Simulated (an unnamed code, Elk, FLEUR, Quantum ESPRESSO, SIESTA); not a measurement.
**BaTiO₃ (Pm-3m, 5 atoms in the cell) computed with different codes at matched settings**

Self-consistent single point.

```xyz
5
Lattice="4.0694 0.0000 0.0000 0.0000 4.0694 0.0000 0.0000 0.0000 4.0694" Properties=species:S:1:pos:R:3 pbc="T T T"
Ba     2.0347     2.0347     2.0347
Ti     0.0000     0.0000     0.0000
O      2.0347     0.0000     0.0000
O      0.0000     2.0347     0.0000
O      0.0000     0.0000     2.0347
```

Shared settings, as the unnamed code writes them: kpoints.mp_grid.grid = 4 4 4; magnetization.spin_orbit = true; scf.occupations.method = fixed. Potentials and cutoffs stand in the table.

```json
[
 {"code": "FLEUR", "model": "PBE, all-electron FLAPW (FLEUR), scalar-relativistic valence with spin-orbit coupling in second variation", "pressure (GPa)": "–", "gap on the mesh (eV)": "1.654", "cutoff": "Kmax 4.6 1/bohr"},
 {"code": "Elk", "model": "PBE, spin-orbit coupling in second variation, all-electron FP-LAPW, Elk's shipped species files, APW+lo basis with extra local orbitals", "pressure (GPa)": "–", "gap on the mesh (eV)": "1.680", "cutoff": "rgkmax 7.5"},
 {"code": "unnamed code", "model": "PBE with spin-orbit coupling, default PAW files", "pressure (GPa)": "-5.54", "gap on the mesh (eV)": "1.669", "cutoff": "default"},
 {"code": "SIESTA", "model": "GGA PBE with spin-orbit coupling, numerical atomic orbitals DZP, PseudoDojo PBE fully relativistic norm-conserving potentials (rewritten from UPF to PSML)", "pressure (GPa)": "–", "gap on the mesh (eV)": "1.600", "cutoff": "grid 300 Ry"},
 {"code": "Quantum ESPRESSO", "model": "PBE, spin-orbit coupling, PseudoDojo fully relativistic norm-conserving (PBE) pseudopotentials", "pressure (GPa)": "-5.84", "gap on the mesh (eV)": "1.685", "cutoff": "85 Ry"}
]
```

A dash marks a value that a program does not give, or that is left out as unsure.

Gaps are read on the mesh.

The spread over the programs that give each value: gap on the mesh within 0.085 eV.

SIESTA uses small atom-centred bases, whose incompleteness enters pressures, forces and empty levels differently from a plane-wave cutoff. FLEUR and Elk treat all electrons, but the usual bases taken here (sphere radii, linearisation, local orbitals, empty states) were not tested for convergence, so the values are no reference for the others.

The starting cell comes from a database of computed structures (which also holds hypothetical and non-ambient phases and stackings), without a prior relaxation at this level. Its lattice was rescaled by a random factor within 2.5 % of one.

Left out of this page: ABINIT (with a known weakness of the program).

Keys are those of the unnamed code.
